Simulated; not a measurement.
By hand: energy of one form of Si over another

Consider the energy of one form of Si over another. The value is E(A) − E(B), in meV per atom.

A: Si (P6₃/mmc), 4 atoms in the cell; this is hexagonal diamond (lonsdaleite-type, 2H) silicon, built by hand and then relaxed.
```yaml
crystal:
  lattice:
    - [3.85136, 0.00000, 0.00000]
    - [-1.92568, 3.33537, 0.00000]
    - [0.00000, 0.00000, 6.36550]
  atoms:
    - { symbol: Si, position: [0.33333, 0.66667, 0.06294] }
    - { symbol: Si, position: [0.66667, 0.33333, 0.56294] }
    - { symbol: Si, position: [0.66667, 0.33333, 0.93706] }
    - { symbol: Si, position: [0.33333, 0.66667, 0.43706] }
```

B: Si (diamond, Fd-3m), 2 atoms in the cell. Conventional cell: a = b = c = 5.4700 Å, α = β = γ = 90.00°.

Setting: static, neutral cells (PAW) whose structures rest at the PBE level. The program runs with its default PAW set. Other levels take these structures. The lattices are those relaxed with PBE, so at other levels the solids can be strained, which adds to the spread. A D3(BJ) dispersion term was computed beside PBE and is taken off here; LDA was run without one.

Total energies of the cells in eV, at zero smearing width. They compare only within one column; the weights balance every element.

```json
[
 {"cell": "A: Si (P6₃/mmc)", "atoms": "4", "weight": "+1", "PBE": "-2543.19619", "LDA": "-2434.52099"},
 {"cell": "B: Si (diamond)", "atoms": "2", "weight": "−2", "PBE": "-1271.61962", "LDA": "-1217.27963"}
]
```

PBE: (-2543.19619) − 2 × (-1271.61962) = 0.043 eV; dividing by 4 atoms gives 11 meV/atom.

LDA: (-2434.52099) − 2 × (-1217.27963) = 0.038 eV; dividing by 4 atoms gives 10 meV/atom.

What follows from the PBE value: Against the thermal energy at 300 K, k_BT = 25.9 meV, the difference of 10.8 meV per atom is 0.42 k_BT. To turn the order at 1000 K, where k_BT = 86.2 meV, the higher one would need 0.13 k_B per atom more entropy.
